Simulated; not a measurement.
Input of the mobility step, PBEsol, finite-displacement electron-phonon coupling, linearised Boltzmann equation, C (Fd-3m). Condition of this run: hydrostatic pressure -10 GPa (the target of the relaxation).

Input:
```
crystal:
  lattice:
    - [0.0, 1.7907028555, 1.7907028555]
    - [1.7907028555, 0.0, 1.7907028555]
    - [1.7907028555, 1.7907028555, 0.0]
  atoms:
    - { symbol: C, position: [0.0, 0.0, 0.0] }
    - { symbol: C, position: [0.25, 0.25, 0.25] }
kpoints:
  mp_grid: { grid: [8, 8, 8] }
hamiltonian:
  xc: pbesol
  pseudopotentials: { kind: paw }
scf:
  occupations: { method: fixed }
phonons:
  supercell: [4, 4, 4]
  carrier_mobility: { temperatures: [150, 200, 250, 300, 350, 400, 500, 600] }
```

An excerpt of its output:

```
--- Carrier mobility (electrons): potentials and phonons of a 4×4×4 supercell ---
  scattering by the run's harmonic phonons alone; scattering by impurities, by other carriers and their screening is left out, and so is spin–orbit coupling
  band edge at 17.0504 eV
  valley at (0.0000 0.3629 0.3629), 6 points alike, 0.00 meV above the edge
  a displaced site's charge and quadrupole, each over the dielectric constant: up to 0.000 e and 0.225 e·Å; the charges' sum missed by 0.131 e
  the run chose the mesh 124×124×124 (1.5 steps from a valley's bottom to the thermal energy of 150 K, as the couplings on a denser one leave too little of the memory); type phonons.carrier_mobility.mesh for another
  mobility, cm²/(V·s), of a tensor a third of its trace; what the velocities' spread within the cells of the mesh adds; mean energy transported, in kT; Lorenz number, in (k/e)²:
           mesh  steps/k_T     T (K)         cm⁻³     solution         MRTA        SERTA  in cells    energy    Lorenz
    124×124×124       1.49    150.00          few     5.4374e3     5.4157e3     5.2609e3    7.55 %     1.964     1.908
    124×124×124       1.73    200.00          few     3.3970e3     3.3847e3     3.2873e3    5.69 %     1.958     1.830
    124×124×124       1.93    250.00          few     2.2970e3     2.2887e3     2.2254e3    4.54 %     1.938     1.691
    124×124×124       2.11    300.00          few     1.6086e3     1.6027e3     1.5617e3    3.76 %     1.908     1.526
    124×124×124       2.28    350.00          few     1.1515e3     1.1471e3     1.1207e3    3.21 %     1.869     1.372
    124×124×124       2.44    400.00          few     8.4174e2     8.3846e2     8.2138e2    2.81 %     1.827     1.247
    124×124×124       2.73    500.00          few     4.8067e2     4.7883e2     4.7133e2    2.29 %     1.746     1.104
    124×124×124       2.99    600.00          few     2.9943e2     2.9839e2     2.9475e2    1.96 %     1.683     1.068
       62×62×62       0.75    150.00          few     5.8479e3     5.8192e3     5.7827e3   29.60 %     1.877     1.894
       62×62×62       0.86    200.00          few     3.5543e3     3.5391e3     3.5082e3   22.79 %     1.900     1.837
       62×62×62       0.96    250.00          few     2.3642e3     2.3545e3     2.3308e3   18.32 %     1.900     1.702
       62×62×62       1.06    300.00          few     1.6381e3     1.6315e3     1.6144e3   15.17 %     1.884     1.535
       62×62×62       1.14    350.00          few     1.1648e3     1.1601e3     1.1482e3   12.92 %     1.855     1.378
       62×62×62       1.22    400.00          few     8.4786e2     8.4439e2     8.3636e2   11.29 %     1.818     1.251
       62×62×62       1.36    500.00          few     4.8207e2     4.8017e2     4.7650e2    9.14 %     1.742     1.105
       62×62×62       1.49    600.00          few     2.9974e2     2.9867e2     2.9688e2    7.80 %     1.681     1.069
  SERTA leaves out what is scattered into a state
  not converged in the mesh: from the mesh of half the divisions the mobility moves by up to 7.55 %; 7.6 % of it stand in the velocities' spread within the cells; MRTA moves by up to 7.45 %
  the changes of the potential over all sites missed a rigid shift's by 0.00 % (the site terms' by 0.47 %)
  the long waves of the potentials, up to 0.760 1/Å, are read off 3 elongated supercells
  the phonons are corrected at the wavevectors of the elongated supercells: the repeat alone misses a frequency there by up to 2.91 %, and what leaves one of them out by up to 1.65 %
```

Scattering by harmonic phonons alone: no impurities, screening or carrier-carrier scattering, bands fixed at 0 K. From a coarser fine mesh the values given move by up to 8 %. The mesh was bound by memory.
